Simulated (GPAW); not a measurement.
GPAW run on RbAlO₃ (cubic perovskite, Pm-3m, 5 atoms in the cell): self-consistent single point, spin-paired.

Method of the run: PBEsol, GPAW PAW datasets PBEsol (made by gpaw-setup) (plane waves; GPAW).

```xyz
5
Lattice="3.9441 0.0000 0.0000 0.0000 3.9441 0.0000 0.0000 0.0000 3.9441" Properties=species:S:1:pos:R:3 pbc="T T T"
Rb     0.0000     0.0000     0.0000
Al     1.9720     1.9720     1.9720
O      1.9720     1.9720     0.0000
O      0.0000     1.9720     1.9720
O      1.9720     0.0000     1.9720
```

Reference input (self-consistent single point, DFT PBEsol, plane waves, GPAW PAW datasets PBEsol (made by gpaw-setup)): mode = pw; ecut = 950 eV; xc = PBEsol; kpts = 8 8 8; mesh shift (steps) = 0 0 0; occupations.name = methfessel-paxton; occupations.width = 0.05 eV; occupations.order = 1; nbands = -11; convergence.forces = 0.001 eV/Å; symmetry.symmorphic = false; symmetry.tolerance = 0.0005. This run's input differs from it in these lines:

```diff
@@ -17,4 +17,4 @@
             xc='PBEsol',
-            kpts={'size': (8, 8, 8), 'gamma': True},
-            occupations={'name': 'methfessel-paxton', 'width': 0.05, 'order': 1},
+            kpts={'size': (6, 6, 6), 'gamma': True},
+            occupations={'name': 'methfessel-paxton', 'width': 0.3, 'order': 1},
             nbands=-11,
```

Output, abridged:

```
     iter     time        total  log10-change:
                         energy   eigst   dens  force
iter:   1 --:--:--   -30.027812
iter:   2 --:--:--   -29.740645   -1.48  -1.08
iter:   3 --:--:--   -28.977841   -1.72  -1.14
iter:   4 --:--:--   -29.082878   -1.57  -1.37
iter:   5 --:--:--   -28.886315   -1.91  -1.50
iter:   6 --:--:--   -28.888970   -3.24  -2.27
iter:   7 --:--:--   -28.888190c  -3.70  -2.61
iter:   8 --:--:--   -28.887948c  -4.64  -2.59
iter:   9 --:--:--   -28.887918c  -5.93  -3.47
iter:  10 --:--:--   -28.887947c  -5.89  -3.66
iter:  11 --:--:--   -28.887909c  -6.03  -3.67
iter:  12 --:--:--   -28.887909c  -8.16c -4.44c
iter:  13 --:--:--   -28.887911c  -7.92c -4.46c -22.95c
Converged after 13 iterations.

Dipole moment: (-0.000000, -0.000000, -0.000000) |e|*Ang

Energy contributions relative to reference atoms: (reference = -93744.960256)

Kinetic:        +24.942205
Potential:      -24.046572
External:        +0.000000
XC:             -30.365089
Entropy (-ST):   -0.012707
Local:           +0.590016
SIC:             +0.000000
--------------------------
Free energy:    -28.892147
Extrapolated:   -28.887911

Showing only first 2 kpts
 Kpt  Band  Eigenvalues  Occupancy
  0    13      3.80258    0.08879
  0    14      3.80258    0.08879
  0    15      3.80258    0.08879
  0    16      9.43344   -0.00000

  1    13      3.34575    1.99684
  1    14      3.68296    0.53239
  1    15      3.68296    0.53239
  1    16     10.03121   -0.00000

Fermi level: 3.59618

No gap
No difference between direct/indirect transitions
Energy (eV): -28.887911

Forces in eV/Ang:
  0 Rb    0.00000    0.00000    0.00000
  1 Al    0.00000    0.00000    0.00000
  2 O    -0.00000   -0.00000   -0.00000
  3 O    -0.00000   -0.00000    0.00000
  4 O     0.00000   -0.00000   -0.00000

Stress tensor:
     0.032445     0.000000     0.000000
     0.000000     0.032445     0.000000
     0.000000     0.000000     0.032445
Stress (GPa, Voigt): [5.1983 5.1983 5.1983 0.     0.     0.    ]
```

The run converged in 13 iterations. GPAW prints stress with tension positive. Against the reference run the free energy drops by 3.3 meV/atom.

The starting cell comes from a database of computed structures (which also holds hypothetical and non-ambient phases and stackings), without a prior relaxation at this level. The run gives no clean gap (levels at the Fermi energy touch, overlap or are partly filled at this smearing), which alone does not show that the compound is a metal. With Rb⁺ and Al³⁺, two electrons per cell are missing from a full O 2p shell. Such holes can carry magnetic moments, which this spin-paired run rules out from the start, so a spin-polarised state may lie lower.

Cost on one core of a shared machine: roughly 40 s.
